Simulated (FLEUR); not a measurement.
A self-consistent single point of Mg₃Sb₂ (P-3m1, 5 atoms in the cell) with FLEUR.

Computed with PBE, all-electron FLAPW (FLEUR), scalar-relativistic valence.

The change in words: lattice scaled by 0.98. Reference geometry:
```yaml
crystal:
  lattice:
    - [4.50256, 0.00000, 0.00000]
    - [-2.25128, 3.89933, 0.00000]
    - [0.00000, 0.00000, 7.13391]
  atoms:
    - { symbol: Mg, position: [0.00000, 0.00000, 0.00000] }
    - { symbol: Mg, position: [0.33333, 0.66667, 0.36662] }
    - { symbol: Mg, position: [0.66667, 0.33333, 0.63338] }
    - { symbol: Sb, position: [0.33333, 0.66667, 0.77187] }
    - { symbol: Sb, position: [0.66667, 0.33333, 0.22813] }
```

Reference input (self-consistent single point, DFT, PBE, all-electron FLAPW (FLEUR), scalar-relativistic valence): Kmax = 4.2 1/bohr; GmaxXC = 12.6 1/bohr; xcFunctional = pbe; jspins = 1; l_soc = F; mode = hist; fermiSmearingEnergy = 0.00183747 Htr; mesh (inpgen div1-3) = 7 7 4; inpgen gamma flag = true; Gmax = 12.6 1/bohr; numbands = 0; maxIterBroyd = 15. This run's input differs from it in these lines:

```diff
@@ -3,5 +3,5 @@
 &input film=f /
-4.5025598025 0.0000000458 0.0000000000
--2.2512799409 3.8993311481 0.0000000000
-0.0000000000 0.0000000000 7.1339050000
+4.4125084871 -0.0000001310 0.0000000000
+-2.2062541301 3.8213445097 0.0000000000
+0.0000000000 0.0000000000 6.9912270000
 1.8897261246
@@ -46,5 +46,5 @@
          <bravaisMatrix>
-            <row-1>    8.5086048863580661     0.0000000865494565     0.0000000000000000</row-1>
-            <row-2>   -4.2543025181066740     7.3686679390310807     0.0000000000000000</row-2>
-            <row-3>    0.0000000000000000     0.0000000000000000    13.4811266489145627</row-3>
+            <row-1>    8.3384325630920912    -0.0000002475541223     0.0000000000000000</row-1>
+            <row-2>   -4.1692160671566167     7.2212945510768671     0.0000000000000000</row-2>
+            <row-3>    0.0000000000000000     0.0000000000000000    13.2115043049088836</row-3>
          </bravaisMatrix>
```

Output, abridged:

```
 Iteration:     1   Distance:       4.70021539 me/bohr^3
 Iteration:     2   Distance:       4.36851009 me/bohr^3
 Iteration:     3   Distance:       1.87057895 me/bohr^3
 Iteration:     4   Distance:       0.96528684 me/bohr^3
 Iteration:     5   Distance:       0.82155439 me/bohr^3
   [... 8 lines left out ...]
 Iteration:    14   Distance:       0.00007249 me/bohr^3
 Iteration:    15   Distance:       0.00001656 me/bohr^3
 Iteration:    16   Distance:       0.00001558 me/bohr^3
 Iteration:    17   Distance:       0.00000622 me/bohr^3
 Reset of history
 Run finished successfully
 Stop message:
   Structural relaxation: new displacements generated

[file out, last iteration]
             iter=     18
[...]
          total density-effective poten   -2.2451096323E+04
          total charge density-energy d   -3.9104519449E+02
 Updated energy parameters for spin:           1
[...]
 fermi energy and band-weighting factors:

[...]
FERMIE:
          first approx. to ef    (T=0)  :   0.230754 htr   (energy of the highest occ. eigenvalue)
          number of occ. states  (T=0)  :        840
          first approx. to seigv (T=0)  : -55.024052 htr
          sum of weights of occ. states :  30.000000
          sum of semicore charge        :   0.000000 e
FERHIS:  Fermi-Energy by histogram:
          bandgap                     :   0.012024 htr
   [... lines left out ...]
          charge neutrality (T=0)     :   0.000000    (zero if the highest occ. eigenvalue is "entirely" occupied)
     EF_NEWTON:  Adjust Fermi-Energy by Newton-Method.
 Direct bandgap for spin            1 :    5.3453553957731770E-002  Htr
 ---->    free energy=                    -13568.3471114517 htr
   [... lines left out ...]
 TOTAL FORCE FOR ATOM TYPE=  1  X=  0.000   Y=  0.000   Z=  0.000
                       FX_TOT= 0.000000 FY_TOT= 0.000000 FZ_TOT= 0.000000
 TOTAL FORCE FOR ATOM TYPE=  2  X=  4.169   Y= -2.407   Z=  4.844
                       FX_TOT= 0.000000 FY_TOT= 0.000000 FZ_TOT= 0.001036
 TOTAL FORCE FOR ATOM TYPE=  3  X=  4.169   Y= -2.407   Z= -3.014
                       FX_TOT= 0.000000 FY_TOT= 0.000000 FZ_TOT= 0.008637
```

The run converged in 17 iterations. FLEUR gives forces in its relaxation mode, with a further iteration, so its stop message speaks of a relaxation. Against the reference run the free energy rises by 45.9 meV/atom and the gap on the mesh goes from 0.305 to 0.327 eV.

The starting cell comes from a database of computed structures (which also holds hypothetical and non-ambient phases and stackings), without a prior relaxation at this level. Its lattice was rescaled by a random factor within 2.5 % of one. For this run, on top of that: lattice scaled by 0.98. Spin-orbit coupling is off. Values depend on the basis (sphere radii, cutoffs, local orbitals), which need not be converged.

Cost on one core of a shared machine: roughly 5 min.
